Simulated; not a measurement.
System: cubic perovskite TlCdF₃. Method: HSE06+SOC (plane waves, PAW).

Numerical settings: plane-wave cutoff 460 eV, 6×6×6 k mesh, Fermi–Dirac smearing 0.01 eV, PAW data made under PBE.

Cell (measured lattice):

```cif
data_CdF3Tl
_chemical_formula_sum 'Tl1 Cd1 F3'
_space_group_name_H-M_alt 'Pm-3m'
_space_group_IT_number 221
_space_group_name_Hall '-P 4 2 3'
_cell_length_a 4.40000
_cell_length_b 4.40000
_cell_length_c 4.40000
_cell_angle_alpha 90.000
_cell_angle_beta 90.000
_cell_angle_gamma 90.000
loop_
_atom_site_label
_atom_site_type_symbol
_atom_site_symmetry_multiplicity
_atom_site_Wyckoff_symbol
_atom_site_fract_x
_atom_site_fract_y
_atom_site_fract_z
_atom_site_occupancy
Tl1 Tl 1 a 0.00000 0.00000 0.00000 1
Cd1 Cd 1 b 0.50000 0.50000 0.50000 1
F1 F 3 c 0.00000 0.50000 0.50000 1
```

Problem. Predict the band gap, smallest direct gap on the k points sampled and Γ–Γ gap.

Solution. 
- band gap = 5.26 eV (on the SCF k mesh) (indirect)
- smallest direct gap on the k points sampled = 5.35 eV
- Γ–Γ gap = 8.90 eV

Note: cell and atoms aren't relaxed at this level (pressure 2.1 GPa).

The computed numbers hold no vibrational or temperature effects.

The program is an electronic-structure code.
